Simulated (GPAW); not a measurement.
Worked example: self-consistent single point of HfRu₃ (Pm-3m, 4 atoms in the cell) in GPAW.

Computed with PBEsol, GPAW PAW datasets PBEsol (made by gpaw-setup), then spin-orbit coupling non-self-consistently (plane waves; GPAW).

```
HfRu3
1.0
    3.95577     0.00000     0.00000
    0.00000     3.95577     0.00000
    0.00000     0.00000     3.95577
Hf Ru
1 3
Direct
  0.00000   0.00000   0.00000
  0.50000   0.50000   0.00000
  0.00000   0.50000   0.50000
  0.50000   0.00000   0.50000
```

Reference input (self-consistent single point, DFT PBEsol, plane waves, GPAW PAW datasets PBEsol (made by gpaw-setup)): mode = pw; ecut = 600 eV; xc = PBEsol; kpts = 9 9 9; mesh shift (steps) = 0 0 0; occupations.name = methfessel-paxton; occupations.width = 0.1 eV; occupations.order = 0; nbands = -10; symmetry.symmorphic = false; symmetry.tolerance = 0.0005; maxiter = 100. This run's input differs from it in these lines:

```diff
@@ -2,2 +2,4 @@
 from ase.units import GPa
+from gpaw.occupations import create_occ_calc
+from gpaw.spinorbit import soc_eigenstates
 from gpaw import GPAW, PW
@@ -18,3 +20,4 @@
             occupations={'name': 'methfessel-paxton', 'width': 0.1, 'order': 0},
-            nbands=-10,
+            nbands=-20,
+            convergence={'bands': -2},
             symmetry={'symmorphic': False, 'tolerance': 0.0005},
@@ -33 +36,7 @@
 
+soc = soc_eigenstates(calc, n2=-2, occcalc=create_occ_calc({'name': 'fermi-dirac', 'width': 0.1}))
+eig_soc = soc.eigenvalues()
+ne = calc.get_number_of_electrons()
+print('Fermi level with spin-orbit (eV):', round(soc.fermi_level, 4))
+print('Lowest level ne + 1 less highest level ne (eV):', round(eig_soc[:, round(ne)].min() - eig_soc[:, round(ne) - 1].max(), 4))
+
```

The PAW datasets are the same in both. The Fermi level with spin-orbit coupling uses Fermi-Dirac smearing, the one before it Methfessel-Paxton, so their difference isn't due to spin-orbit coupling alone.

Log, with long lists cut:

```
     iter     time        total  log10-change:
                         energy   eigst   dens
iter:   1 --:--:--   -43.023488   +1.60
iter:   2 --:--:--   -41.971283   +0.38  -1.24
iter:   3 --:--:--   -40.271144   +0.19  -1.30
iter:   4 --:--:--   -40.107686   -0.59  -1.58
iter:   5 --:--:--   -39.940648   -0.87  -1.63
iter:   6 --:--:--   -40.118594   -1.48  -2.13
iter:   7 --:--:--   -39.887442   -1.53  -1.84
iter:   8 --:--:--   -39.847182   -1.88  -2.31
iter:   9 --:--:--   -39.846337   -2.23  -2.75
iter:  10 --:--:--   -39.842476c  -2.53  -2.80
iter:  11 --:--:--   -39.842471c  -2.86  -3.64
iter:  12 --:--:--   -39.842469c  -3.00  -3.91
iter:  13 --:--:--   -39.842467c  -3.25  -4.00c
iter:  14 --:--:--   -39.842472c  -3.36  -4.19c
iter:  15 --:--:--   -39.842471c  -3.73  -4.39c
iter:  16 --:--:--   -39.842470c  -3.75  -4.67c
iter:  17 --:--:--   -39.842470c  -4.13  -5.20c
   [... 12 lines left out ...]
iter:  30 --:--:--   -39.842470c  -6.92  -7.00c
iter:  31 --:--:--   -39.842470c  -7.02  -7.31c
iter:  32 --:--:--   -39.842470c  -7.14  -7.35c
iter:  33 --:--:--   -39.842470c  -7.32  -7.76c
iter:  34 --:--:--   -39.842470c  -7.46c -8.00c
Converged after 34 iterations.

Dipole moment: (-0.000000, -0.000000, -0.000000) |e|*Ang

Energy contributions relative to reference atoms: (reference = -779308.491555)

Kinetic:        -12.322782
Potential:       +1.036342
External:        +0.000000
XC:             -27.545628
Entropy (-ST):   -0.025483
Local:           -0.997660
SIC:             +0.000000
--------------------------
Free energy:    -39.855211
Extrapolated:   -39.842470

Showing only first 2 kpts
 Kpt  Band  Eigenvalues  Occupancy
  0    28     13.39866    0.00000
  0    29     13.87742    0.00000
  0    30     13.87742    0.00000
  0    31     13.87742    0.00000

  1    28     13.25683    0.00000
  1    29     13.26146    0.00000
  1    30     13.26146    0.00000
  1    31     13.87788    0.00000

Fermi level: 11.71738

No gap
   [... lines left out ...]
  1 Ru    0.00000   -0.00000   -0.00000
  2 Ru   -0.00000   -0.00000    0.00000
  3 Ru    0.00000   -0.00000    0.00000

Stress tensor:
     0.060283     0.000000     0.000000
     0.000000     0.060283     0.000000
     0.000000     0.000000     0.060283
Stress (GPa, Voigt): [9.6584 9.6584 9.6584 0.     0.     0.    ]
Fermi level with spin-orbit (eV): 11.7366
Lowest level ne + 1 less highest level ne (eV): -2.4821
```

The run converged in 34 iterations. 

The starting cell comes from a database of computed structures (which also holds hypothetical and non-ambient phases and stackings), without a prior relaxation at this level.

Cost on one core of a shared machine: roughly 2 min.
